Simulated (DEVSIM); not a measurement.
Device: TiN/SiO2/n-Ge capacitor, at 300 K.

```
layer (left to right)  material  thickness (nm)  Nd (cm⁻³)
---------------------  --------  --------------  ---------
1                          SiO2            19.0          -
2                            Ge           13000       2e15
```

Metal gate on the left, work function 4.7 eV. Fixed charge at the semiconductor interface -2.1e11 cm⁻² (in units of +e); interface traps 2.4e12 cm⁻² eV⁻¹, uniform in energy, neutral level at 0.5 of the gap above the valence band.

This is a model device: material constants are rounded textbook-type values typed into the input, and sizes, dopings and lifetimes were drawn at random. Values at 300 K.

```tsv
parameter	SiO2	Ge
gap (eV)	9	0.664
affinity (eV)	0.9	4
permittivity	3.9	16
Nc (cm⁻³)	-	1.04e19
Nv (cm⁻³)	-	6e18
```

Simulated with DEVSIM: 1D Poisson equation in equilibrium, Boltzmann statistics, complete ionisation; no quantum confinement or tunnelling. Metal contacts follow the ideal Schottky-Mott rule: no Fermi-level pinning, no interface dipoles.

The SiO2 thickness was swept, all else fixed.

```
SiO2 thickness (μm)  capacitance of the dielectric stack (μF/cm²)  flat-band voltage (V)  minimum of the low-frequency capacitance (μF/cm²)
-------------------  --------------------------------------------  ---------------------  -------------------------------------------------
0.0076                                                      0.454                   0.65                                              0.222
0.01                                                        0.345                   0.70                                              0.192
0.013                                                       0.266                   0.77                                              0.164
0.016                                                       0.216                   0.83                                              0.144
0.019                                                       0.182                   0.90                                              0.128
0.023                                                       0.150                   0.99                                              0.111
```

From the first row to the last the capacitance of the dielectric stack goes from 0.454 to 0.150. From the first row to the last the flat-band voltage goes from 0.65 to 0.99.
